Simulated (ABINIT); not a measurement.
## A self-consistent single point of AlN (F-43m, 2 atoms in the cell) with ABINIT

Method: LDA (PW92), norm-conserving pseudopotentials (PseudoDojo nc-sr-04 LDA standard) (plane waves; ABINIT 10.0.3).

This input was run:

```
# AlN, PseudoDojo nc-sr-04 LDA standard
pp_dirpath "./"
pseudos "Al.upf, N.upf"
acell 5.8366749087 5.8366749087 5.8366749087
rprim
        -0.0000000000    0.7071067812    0.7071067812
         0.7071067812   -0.0000000000    0.7071067812
         0.7071067812    0.7071067812   -0.0000000000
natom 2
ntypat 2
znucl 13 7
typat 1 2
xred
         0.0000000000    0.0000000000    0.0000000000
         0.7500000000    0.7500000000    0.7500000000
ecut 1143 eV
occopt 1
nband 6
kptopt 1
ngkpt 7 7 7
nshiftk 1
shiftk 0 0 0
nstep 80
tolvrs 1.0e-10
diemac 9
prtwf 0
prtden 0
enunit 1
```

Output, abridged:

```
 Symmetries : space group F-4 3 m (#216); Bravais cF (face-center cubic)

 -outvars: echo values of preprocessed input variables --------
            acell      5.8366749087E+00  5.8366749087E+00  5.8366749087E+00 Bohr
           diemac      9.00000000E+00
             ecut      4.20044789E+01 Hartree
           enunit           1
              ixc       -1012
         kptrlatt        7    0    0      0    7    0      0    0    7
          kptrlen      4.08567244E+01
            natom           2
            nband           6
            ngfft          36      36      36
             nkpt          20
            nstep          80
             nsym          24
           ntypat           2
            rprim     -0.0000000000E+00  7.0710678120E-01  7.0710678120E-01
                       7.0710678120E-01 -0.0000000000E+00  7.0710678120E-01
                       7.0710678120E-01  7.0710678120E-01 -0.0000000000E+00
          spgroup         216
           tolvrs      1.00000000E-10
            typat      1  2
             xred      0.0000000000E+00  0.0000000000E+00  0.0000000000E+00
                       7.5000000000E-01  7.5000000000E-01  7.5000000000E-01
            znucl       13.00000    7.00000

== DATASET  1 ==================================================================

 Real(R)+Recip(G) space primitive vectors, cartesian coordinates (Bohr,Bohr^-1):
 R(1)=  0.0000000  4.1271524  4.1271524  G(1)= -0.1211489  0.1211489  0.1211489
 R(2)=  4.1271524  0.0000000  4.1271524  G(2)=  0.1211489 -0.1211489  0.1211489
 R(3)=  4.1271524  4.1271524  0.0000000  G(3)=  0.1211489  0.1211489 -0.1211489
 Unit cell volume ucvol=  1.4059877E+02 bohr^3
 Angles (23,13,12)=  6.00000000E+01  6.00000000E+01  6.00000000E+01 degrees

 getcut: wavevector=  0.0000  0.0000  0.0000  ngfft=  36  36  36
         ecut(hartree)=     42.004   => boxcut(ratio)=   2.11409

12 -1012 2 -1 1854                            pspcod,pspxc,lmax,lloc,mmax
     nproj     2     2     2

12 -1012 1 -1 1058                            pspcod,pspxc,lmax,lloc,mmax
     nproj     2     2     0

   4.70573283E+01                                ecore*ucvol(ha*bohr**3)

_setup2: Arith. and geom. avg. npw (full set) are    1827.921    1827.902

--- !BeginCycle
solver: {iscf: 7, nstep: 80, nline: 4, wfoptalg: 0, }
tolerances: {tolvrs: 1.00E-10, }
...

     iter   Etot(hartree)      deltaE(h)  residm     vres2
 ETOT  1  -12.670367576052    -1.267E+01 1.130E-01 7.771E+02
 ETOT  2  -12.687673606978    -1.731E-02 6.295E-03 7.400E+02
 ETOT  3  -12.841210808721    -1.535E-01 1.234E-02 1.919E+00
 ETOT  4  -12.841744663506    -5.339E-04 1.371E-02 9.138E-02
 ETOT  5  -12.841758859756    -1.420E-05 2.648E-03 6.995E-04
 ETOT  6  -12.841758977333    -1.176E-07 4.402E-03 8.917E-05
 ETOT  7  -12.841758999182    -2.185E-08 1.228E-04 1.766E-06
 ETOT  8  -12.841758999613    -4.310E-10 1.370E-04 1.471E-08
 ETOT  9  -12.841758999617    -3.830E-12 3.217E-05 2.721E-11

 At SCF step    9       vres2   =  2.72E-11 < tolvrs=  1.00E-10 =>converged.

 Cartesian components of stress tensor (hartree/bohr^3)
  sigma(1 1)=  1.63764357E-04  sigma(3 2)=  0.00000000E+00
  sigma(2 2)=  1.63764357E-04  sigma(3 1)=  0.00000000E+00
  sigma(3 3)=  1.63764357E-04  sigma(2 1)=  0.00000000E+00

 ----iterations are completed or convergence reached----

 reduced coordinates (array xred) for    2 atoms
       0.000000000000      0.000000000000      0.000000000000
       0.750000000000      0.750000000000      0.750000000000
 cartesian forces (eV/Angstrom) at end:
    1     -0.00000000000000    -0.00000000000000    -0.00000000000000
    2     -0.00000000000000    -0.00000000000000    -0.00000000000000
 frms,max,avg= 0.0000000E+00 0.0000000E+00   0.000E+00  0.000E+00  0.000E+00 e/A
 length scales=  5.836674908700  5.836674908700  5.836674908700 bohr
              =  3.088635335633  3.088635335633  3.088635335633 angstroms
 Fermi (or HOMO) energy (eV) =   5.50912   Average Vxc (eV)= -10.99199
 Eigenvalues (   eV  ) for nkpt=  20  k points:
 kpt#   1, nband=  6, wtk=  0.00292, kpt=  0.0000  0.0000  0.0000 (reduced coord)
  -9.30285    5.50912    5.50912    5.50912    9.75248   17.86637
 prteigrs : prtvol=0 or 1, do not print more k-points.

--- !EnergyTerms
comment             : Components of total free energy in Hartree
kinetic             :  8.19858246845866E+00
hartree             :  2.78577406573263E+00
xc                  : -4.24612173107538E+00
Ewald energy        : -1.08999724173790E+01
psp_core            :  3.34692322544988E-01
local_psp           : -8.30333136300914E+00
non_local_psp       : -7.11382344889747E-01
total_energy        : -1.28417589996170E+01
total_energy_eV     : -3.49442033576187E+02
band_energy         :  1.46204715524151E-01
...

-Cartesian components of stress tensor (GPa)         [Pressure= -4.8181E+00 GPa]
- sigma(1 1)=  4.81811293E+00  sigma(3 2)=  0.00000000E+00
- sigma(2 2)=  4.81811293E+00  sigma(3 1)=  0.00000000E+00
- sigma(3 3)=  4.81811293E+00  sigma(2 1)=  0.00000000E+00

 Calculation completed.
```

The run converged in 9 iterations.

The starting cell comes from a database of computed structures (which also holds hypothetical and non-ambient phases and stackings), without a prior relaxation at this level. With a pressure of about -5 GPa the cell is away from its equilibrium volume at this level.
